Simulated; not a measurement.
The reference is MgSe in the rock salt structure (space group Fm-3m, No. 225).

```yaml
crystal:
  lattice:
    - [0.00000, 2.72478, 2.72478]
    - [2.72478, 0.00000, 2.72478]
    - [2.72478, 2.72478, 0.00000]
  atoms:
    - { symbol: Mg, position: [0.00000, 0.00000, 0.00000] }
    - { symbol: Se, position: [0.50000, 0.50000, 0.50000] }
```

Cartesian axes are those of the cell as printed.

All numbers come from PBEsol/PAW, without spin-orbit coupling.

Base values:

| Item | Result |
|---|---|
| Electron mass | 0.49 mₑ along k, 0.23 mₑ across (at X) |
| Valence-band top at Γ | 0.00, 0.00, 0.00 eV |
| Band gap | 1.78 eV |

Modification: compressive biaxial strain of 2.00 % in the plane normal to [001], as in epitaxy on a mismatched substrate; the out-of-plane cell vector and the atoms relax.

Problem. What does the calculation give for the electron mass, ratio −ε⊥/ε∥, valence-band top at Γ and band gap after the change?

Solution. The electron mass goes from 0.49 mₑ along k, 0.23 mₑ across (at X) to 0.47 mₑ along k, 0.24 mₑ across (at X); the ratio −ε⊥/ε∥ comes out as 0.55; the valence-band top at Γ (three highest levels, from the VBM) changes from 0.00, 0.00, 0.00 eV to 0.00, -0.15, -0.15 eV; the band gap drops by 0.094 eV, from 1.78 eV to 1.68 eV.

Masses are band curvatures over ±0.01 Å⁻¹ around the edge. Along k means along the line from Γ to the band edge. No phonon test of stability was made.
